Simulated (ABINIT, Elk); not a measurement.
An Elk input for a self-consistent single point of Ga2Pt (P1, 3 atoms in the cell) (DFT, LDA (PW92), all-electron FP-LAPW, Elk's shipped species files, default APW+lo basis):

```
tasks
  0

xctype
  3

rgkmax
  7.0

rmtscf
  0.83

stype
  3

swidth
  0.00367493

avec
    0.0000000000    5.6085559598    5.6085559598
    5.6085559598    0.0000000000    5.6085559598
    5.6085559598    5.6085559598    0.0000000000

sppath
  'species/'

atoms
  2   : nspecies
  'Ga.in'   : spfname
  2   : natoms; atposl, bfcmt below
  0.7494380000  0.7512030000  0.7428350000    0.0 0.0 0.0
  0.2230900000  0.2675670000  0.2542830000    0.0 0.0 0.0
  'Pt.in'   : spfname
  1   : natoms; atposl, bfcmt below
  0.0274720000  -0.0187710000  0.0028820000    0.0 0.0 0.0

ngridk
  6 6 6
```

Q: Write the same calculation as an input for ABINIT.

A: This is the input that was run; spellings and numerical settings could be chosen otherwise.

```
# Ga2Pt, PseudoDojo nc-sr-04 LDA standard
pp_dirpath "./"
pseudos "Ga.upf, Pt.upf"
acell 7.9316959037 7.9316959037 7.9316959037
rprim
         0.0000000000    0.7071067812    0.7071067812
         0.7071067812    0.0000000000    0.7071067812
         0.7071067812    0.7071067812    0.0000000000
natom 3
ntypat 2
znucl 31 78
typat 1 1 2
xred
         0.7494380000    0.7512030000    0.7428350000
         0.2230900000    0.2675670000    0.2542830000
         0.0274720000    0.9812290000    0.0028820000
ecut 42
occopt 3
tsmear 0.00367493
nband 29
kptopt 1
ngkpt 6 6 6
nshiftk 1
shiftk 0 0 0
nstep 100
toldfe 1.0e-09
prtwf 0
prtden 0
prtvol 1
```

Basis settings and potentials, where a program has them, do not carry over. This input uses DFT, LDA (PW92), plane waves, norm-conserving pseudopotentials (PseudoDojo nc-sr-04 LDA standard). LDA parametrisations can differ slightly between programs.

The starting cell comes from a database of computed structures (which also holds hypothetical and non-ambient phases and stackings), without a prior relaxation at this level. Its atoms were displaced at random from the sites of space group no. 225.
